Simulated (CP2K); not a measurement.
A user runs CP2K on LiI (Fm-3m, 2 atoms in the cell) and asks whether the run is sound. The aim is a self-consistent single point with DFT PBE, GPW, DZVP-MOLOPT-PBE-GTH basis, GTH-PBE potentials (POTENTIAL_UZH).

Cell that was meant: a = 4.2764 Å, b = 4.2764 Å, c = 4.2764 Å, α = 60.00°, β = 60.00°, γ = 60.00°.

Part of the input:

```
      REL_CUTOFF 50
      NGRIDS 5
    &END MGRID
    &POISSON
      PERIODIC NONE
      POISSON_SOLVER MT
    &END POISSON
    &SCF
      SCF_GUESS ATOMIC
      EPS_SCF 1E-6
```

Output (repeated stretches shortened):

```
 GLOBAL| Method name                                                        CP2K
   [... lines left out ...]
                           10                10.000                        1.000

 Number of electrons:                                                         10
 Number of occupied orbitals:                                                  5
 Number of molecular orbitals:                                                 9

 Number of orbital functions:                                                 19
 Number of independent orbital functions:                                     19
 SCF WAVEFUNCTION OPTIMIZATION

  Step     Update method      Time    Convergence         Total energy    Change
     1 NoMix/Diag. 0.40E+00      -     0.82764564       -16.7713996259 -1.68E+01
     2 Broy./Diag. 0.40E+00      -     0.15168703       -16.1477149052  6.24E-01
     3 Broy./Diag. 0.40E+00      -     0.20295563       -16.9620920776 -8.14E-01
     4 Broy./Diag. 0.40E+00      -     0.04437816       -17.1363512190 -1.74E-01
     5 Broy./Diag. 0.40E+00      -     0.01878112       -17.1349467846  1.40E-03
     6 Broy./Diag. 0.40E+00      -     0.00027101       -17.1532335345 -1.83E-02
     7 Broy./Diag. 0.40E+00      -     0.00100369       -17.1547584742 -1.52E-03
     8 Broy./Diag. 0.40E+00      -     0.00008301       -17.1557608057 -1.00E-03
     9 Broy./Diag. 0.40E+00      -     0.00000223       -17.1556893606  7.14E-05
    10 Broy./Diag. 0.40E+00      -     0.00000329       -17.1556928319 -3.47E-06
    11 Broy./Diag. 0.40E+00      -     0.00000029       -17.1556898507  2.98E-06
  *** SCF run converged in    11 steps ***

  Overlap energy of the core charge distribution:               0.00000000000000
  Self energy of the core charge distribution:                -31.03443456471202
  Core Hamiltonian energy:                                      5.99505422747613
  Hartree energy:                                              12.13456960386783
  Exchange-correlation energy:                                 -4.25087911733348

  Total energy:                                               -17.15568985070153

                     Mulliken Population Analysis

 #  Atom  Element  Kind  Atomic population                           Net charge
       1     Li       1          1.992387                              1.007613
   [... lines left out ...]
 STRESS|                        x                   y                   z
 STRESS|      x       -2.32642030030E+06   6.32978714483E+05   4.47583431219E+05
 STRESS|      y        6.32978714483E+05  -3.05732083864E+06   2.58412596309E+05
 STRESS|      z        4.47583431219E+05   2.58412596309E+05  -3.24004613471E+06
 STRESS| 1/3 Trace                                            -2.87459575788E+06
```

### Question
Can these results be used? Check the input.

### Answer
The run is not sound. The fault is a Poisson solver that does not fit the cell's periodicity. The periodicity of the electrostatics has to match that of the cell. To fix it, match the two. The run converged in 11 iterations without an error; against the sound input the free energy rises by 25.4 eV/atom, the pressure goes from 0.03 to -287.5 GPa and the gap on the mesh goes from 4.060 to 2.318 eV. The full log also holds: “WARNING in pw_env_methods.F:755 :: The selected periodicities in the  sections &CELL and &POISSON do not match”.

The sound input it was made from differs as follows (other fixes are possible):
```diff
-    &POISSON
-      PERIODIC NONE
-      POISSON_SOLVER MT
-    &END POISSON
```

With that input, the run converged in 8 iterations: free energy E − TS -517.6561 eV; top of the valence band (on the code's own zero) 1.35 eV; gap on the k-point mesh 4.06 eV; pressure 0.03 GPa (DFT PBE, GPW, DZVP-MOLOPT-PBE-GTH basis, GTH-PBE potentials (POTENTIAL_UZH)).

On the sound input: the starting cell comes from a database of computed structures (which also holds hypothetical and non-ambient phases and stackings), without a prior relaxation at this level. Its lattice was rescaled by a random factor within 2.5 % of one. Spin-orbit coupling is off. Values carry the incompleteness of an atom-centred basis.
